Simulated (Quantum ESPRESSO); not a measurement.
Output of a Quantum ESPRESSO run (abridged):

```
     Message from routine setup:
     using ibrav=0 with symmetry is DISCOURAGED, use correct ibrav instead
     G-vector sticks info
     --------------------
     sticks:   dense  smooth     PW     G-vecs:    dense   smooth      PW
     Sum         835     835    241                87199    87199   13381

     bravais-lattice index     =            0
     lattice parameter (alat)  =       5.9521  a.u.
     unit-cell volume          =     822.9501 (a.u.)^3
     number of atoms/cell      =            8
     number of atomic types    =            3
     number of electrons       =        82.00
     number of Kohn-Sham states=           49
     kinetic-energy cutoff     =      85.0000  Ry
     charge density cutoff     =     340.0000  Ry
     scf convergence threshold =      1.0E-10
     mixing beta               =       0.7000
     number of iterations used =            8  plain     mixing
     Exchange-correlation= PBESOL
                           (   1   4  10   8   0   0   0)

     crystal axes: (cart. coord. in units of alat)
               a(1) = (   1.000000   0.000000   0.000000 )
               a(2) = (  -0.500000   0.866025   0.000000 )
               a(3) = (   0.000000   0.000000   4.506491 )

     reciprocal axes: (cart. coord. in units 2 pi/alat)
               b(1) = (  1.000000  0.577350 -0.000000 )
               b(2) = (  0.000000  1.154701  0.000000 )
               b(3) = (  0.000000 -0.000000  0.221902 )

     ./Ti.upf
     Pseudo is Norm-conserving + core correction, Zval = 12.0
     Using radial grid of 1586 points,  6 beta functions with:

     ./In.upf
     Pseudo is Norm-conserving + core correction, Zval = 13.0
     Using radial grid of 1940 points,  6 beta functions with:

     ./C.upf
     Pseudo is Norm-conserving + core correction, Zval =  4.0
     Using radial grid of 1248 points,  4 beta functions with:

     atomic species   valence    mass     pseudopotential
     Ti               12.00    47.86700     Ti( 1.00)
     In               13.00   114.81800     In( 1.00)
     C                 4.00    12.01100     C ( 1.00)

     24 Sym. Ops., with inversion, found (12 have fractional translation)

   Cartesian axes

     site n.     atom                  positions (alat units)
         1        Ti     tau(   1) = (   0.5000000   0.2886751   2.6081768  )
         2        Ti     tau(   2) = (  -0.0000000   0.5773503   1.8983143  )
         3        Ti     tau(   3) = (  -0.0000000   0.5773503   0.3549312  )
         4        Ti     tau(   4) = (   0.5000000   0.2886751   4.1515598  )
         5        In     tau(   5) = (   0.5000000   0.2886751   1.1266228  )
         6        In     tau(   6) = (  -0.0000000   0.5773503   3.3798683  )
         7        C      tau(   7) = (   0.0000000   0.0000000   2.2532455  )
         8        C      tau(   8) = (   0.0000000   0.0000000   0.0000000  )

     number of k points=    16  Marzari-Vanderbilt smearing, width (Ry)=  0.0073
                       cart. coord. in units 2pi/alat
        k(    1) = (   0.0000000   0.0000000   0.0000000), wk =   0.0204082
        k(    2) = (   0.0000000   0.0000000  -0.1109511), wk =   0.0204082
        k(    3) = (   0.0000000   0.1649572   0.0000000), wk =   0.1224490
   [... 13 lines left out ...]

     Dense  grid:    87199 G-vectors     FFT dimensions: (  36,  36, 160)

     Initial potential from superposition of free atoms

     starting charge      81.9870, renormalised to      82.0000

     Self-consistent Calculation

     iteration #  1     ecut=    85.00 Ry     beta= 0.70
     Davidson diagonalization with overlap
     ethr =  1.00E-02,  avg # of iterations =  2.0

     total energy              =    -762.07705949 Ry
     estimated scf accuracy    <       3.07571664 Ry

     iteration #  2     ecut=    85.00 Ry     beta= 0.70
     Davidson diagonalization with overlap
     ethr =  3.75E-03,  avg # of iterations =  5.9

     total energy              =    -759.46509174 Ry
     estimated scf accuracy    <      30.22687539 Ry

     iteration #  3     ecut=    85.00 Ry     beta= 0.70
     Davidson diagonalization with overlap
     ethr =  3.75E-03,  avg # of iterations =  5.1

     total energy              =    -763.82728863 Ry
     estimated scf accuracy    <       1.42649886 Ry

   [... 13 blocks of this kind left out ...]

     iteration # 17     ecut=    85.00 Ry     beta= 0.70
     Davidson diagonalization with overlap
     ethr =  1.66E-13,  avg # of iterations =  6.8

     total energy              =    -764.06044558 Ry
     estimated scf accuracy    <          1.5E-10 Ry

     iteration # 18     ecut=    85.00 Ry     beta= 0.70
     Davidson diagonalization with overlap
     ethr =  1.66E-13,  avg # of iterations =  2.6

     End of self-consistent calculation

          k = 0.0000 0.0000 0.0000 ( 10873 PWs)   bands (ev):

   -43.4676 -43.4676 -43.3928 -43.3928 -20.0864 -20.0849 -19.7140 -19.7124
   -19.6705 -19.6705 -19.6705 -19.6705 -19.6107 -19.6107 -19.6106 -19.6106
    -1.1191  -1.1169  -1.0544  -1.0544  -1.0543  -1.0543  -0.7521  -0.7521
    -0.7520  -0.7520   1.9341   2.0270   4.5431   4.9503   7.7502   8.6593
    10.5158  10.5359  10.5359  10.5502  10.5502  11.3607  13.7176  13.7176
    13.7179  13.7179  13.7317  13.8362  14.6996  14.6996  14.7626  14.7627
    15.5742

          k = 0.0000 0.0000-0.1110 ( 10890 PWs)   bands (ev):

   -43.4676 -43.4676 -43.3928 -43.3928 -20.0857 -20.0857 -19.7132 -19.7132
   -19.6705 -19.6705 -19.6705 -19.6705 -19.6107 -19.6107 -19.6107 -19.6107
    -1.1180  -1.1180  -1.0544  -1.0544  -1.0544  -1.0544  -0.7520  -0.7520
    -0.7520  -0.7520   1.9788   1.9788   4.7347   4.7347   8.1670   8.1670
    10.5430  10.5430  10.5430  10.5430  10.9829  10.9829  13.7178  13.7178
    13.7178  13.7178  13.7892  13.7892  14.7308  14.7308  14.7308  14.7308
    15.5758

   [... 14 blocks of this kind left out ...]

     the Fermi energy is    13.0851 ev

!    total energy              =    -764.06044558 Ry
     estimated scf accuracy    <          2.1E-11 Ry
     smearing contrib. (-TS)   =       0.00035260 Ry
     internal energy E=F+TS    =    -764.06079818 Ry

     The total energy is F=E-TS. E is the sum of the following terms:
     one-electron contribution =    -218.98944861 Ry
     hartree contribution      =     155.46993449 Ry
     xc contribution           =    -157.04735693 Ry
     ewald contribution        =    -543.49392712 Ry

     convergence has been achieved in  18 iterations

     Forces acting on atoms (cartesian axes, Ry/au):

     atom    1 type  1   force =     0.00000000    0.00000000   -0.01018891
     atom    2 type  1   force =    -0.00000000   -0.00000000    0.01018891
     atom    3 type  1   force =     0.00000000    0.00000000   -0.01018891
     atom    4 type  1   force =    -0.00000000   -0.00000000    0.01018891
     atom    5 type  2   force =     0.00000000    0.00000000   -0.00000000
     atom    6 type  2   force =    -0.00000000   -0.00000000    0.00000000
     atom    7 type  3   force =     0.00000000    0.00000000   -0.00000000
     atom    8 type  3   force =     0.00000000    0.00000000    0.00000000

     Total force =     0.020378     Total SCF correction =     0.000003

          total   stress  (Ry/bohr**3)                   (kbar)     P=      -56.49
  -0.00038591  -0.00000000   0.00000000          -56.77       -0.00        0.00
  -0.00000000  -0.00038591   0.00000000           -0.00      -56.77        0.00
  -0.00000000  -0.00000000  -0.00038014           -0.00       -0.00      -55.92

   JOB DONE.
```

Problem. Write an input that gives this output.

Solution. Other spellings and defaults could give the same log, and not every line can be read from it. The input that was run (DFT, PBEsol, plane waves, PseudoDojo standard norm-conserving (PBESOL) pseudopotentials):

```fortran
&CONTROL
    calculation = 'scf',
    prefix = 'scf',
    outdir = './work',
    pseudo_dir = './',
    tprnfor = .true.,
    tstress = .true.,
/
&SYSTEM
    ibrav = 0,
    celldm(1) = 5.9520712320,
    nat = 8,
    ntyp = 3,
    ecutwfc = 85,
    occupations = 'smearing',
    smearing = 'marzari-vanderbilt',
    degauss = 0.0073499,
/
&ELECTRONS
    conv_thr = 1.0d-10,
/
ATOMIC_SPECIES
Ti    47.8670  Ti.upf
In   114.8180  In.upf
C     12.0110  C.upf
ATOMIC_POSITIONS {crystal}
Ti    0.6666666667    0.3333333333    0.5787600000
Ti    0.3333333333    0.6666666667    0.4212400000
Ti    0.3333333333    0.6666666667    0.0787600000
Ti    0.6666666667    0.3333333333    0.9212400000
In    0.6666666667    0.3333333333    0.2500000000
In    0.3333333333    0.6666666667    0.7500000000
C     0.0000000000    0.0000000000    0.5000000000
C     0.0000000000    0.0000000000    0.0000000000
K_POINTS {automatic}
7 7 2  0 0 0
CELL_PARAMETERS {alat}
   1.0000000000     0.0000000000     0.0000000000
  -0.5000000000     0.8660254038     0.0000000000
   0.0000000000     0.0000000000     4.5064910803
```

The starting cell comes from a database of computed structures (which also holds hypothetical and non-ambient phases and stackings), without a prior relaxation at this level. Its lattice was rescaled by a random factor within 2.5 % of one. Spin polarisation is off. With a pressure of about -6 GPa the cell is away from its equilibrium volume at this level.
